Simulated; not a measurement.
## A computed series for LiF: point defects

Take a 16-atom supercell of LiF in the rock salt structure (space group Fm-3m, No. 225; a = 3.990 Å) at its relaxed geometry as the base.

One neutral defect a cell, atoms relaxed at fixed cell.

The values are results of r2SCAN (PAW, scalar-relativistic without spin-orbit coupling), not measurements.

```csv
variant,largest displacement of a host atom from its site in the perfect cell,pressure
perfect supercell,–,0.0 GPa
Cl on a F site,…,…
"I on a F site, symmetric start",0.24 Å,31.5 GPa
Li interstitial (started 1.41 Å from the nearest host atom),0.26 Å,18.6 GPa
Li interstitial (started 1.56 Å from the nearest host atom),0.26 Å,18.6 GPa
```

**Question.** What belongs in the blanks?

**Answer.** 
- Cl on a F site, largest displacement of a host atom from its site in the perfect cell: 0.13 Å
- Cl on a F site, pressure: 12.4 GPa

In so small a cell the defect repeats every few ångströms: this is an ordered compound, not a dilute defect. The mesh was chosen for an insulator and is coarse for the gapless case. Defects with a symmetric start kept the site's symmetry and may sit on a saddle; the others started slightly shaken. Starting moments died away, wholly or in part, for Cl on a F site, I on a F site, Li interstitial (started 1.41 Å from the nearest host atom) and Li interstitial (started 1.56 Å from the nearest host atom). For Cl and I this is expected, since they replace F⁻ as closed-shell ions of the same charge. The neutral Li interstitial brings an odd electron, so another magnetic solution may exist there.
